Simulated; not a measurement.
Base system: a 10-atom supercell of LaAlO₃ (space group R-3c, No. 167) at its relaxed geometry.

```xyz
10
Lattice="2.7062 1.5624 4.3975 -2.7062 1.5624 4.3975 0.0000 -3.1249 4.3975" Properties=species:S:1:pos:R:3 pbc="T T T"
La     0.0000     0.0000     3.2981
La     0.0000     0.0000     9.8944
Al     0.0000     0.0000     0.0000
Al     0.0000     0.0000     6.5963
O      0.2094     1.5624     7.6956
O     -1.4578    -0.5998     7.6956
O      1.2484    -0.9626     7.6956
O     -0.2094    -1.5624     5.4969
O      1.4578     0.5998     5.4969
O     -1.2484     0.9626     5.4969
```

Level of theory: PBE, PAW, cutoff 420 eV, no spin-orbit coupling, earlier PAW set.

One neutral defect a cell, atoms relaxed at fixed cell.

One change was made to it. Results:

```json
[
 {"quantity": "largest displacement of a host atom from its site in the perfect cell", "base": "–", "after": "0.27 Å"},
 {"quantity": "pressure", "base": "0.0 GPa", "after": "7.0 GPa"}
]
```

Question: Name the change that was made.
A. La on a Al site (antisite)
B. H interstitial (started 1.62 Å from the nearest host atom)
C. O on a La site (antisite)
D. La vacancy, symmetric start

Answer: B, H interstitial (started 1.62 Å from the nearest host atom). For comparison, the pressure in the other runs: O on a La site (antisite) gives -4.7 GPa; La on a Al site (antisite) gives 58.9 GPa; La vacancy, symmetric start gives -6.4 GPa.

Other magnetic orders, which the real material may have, were not ruled out. The cell is small, so the values are those of an ordered compound at a high defect concentration; dilute-limit values will differ. The mesh was chosen for an insulator and is coarse for the gapless case. Defects with a symmetric start kept the site's symmetry and may sit on a saddle; the others started slightly shaken. Seeded moments were not kept for H interstitial (started 1.62 Å from the nearest host atom) and La on a Al site (antisite).
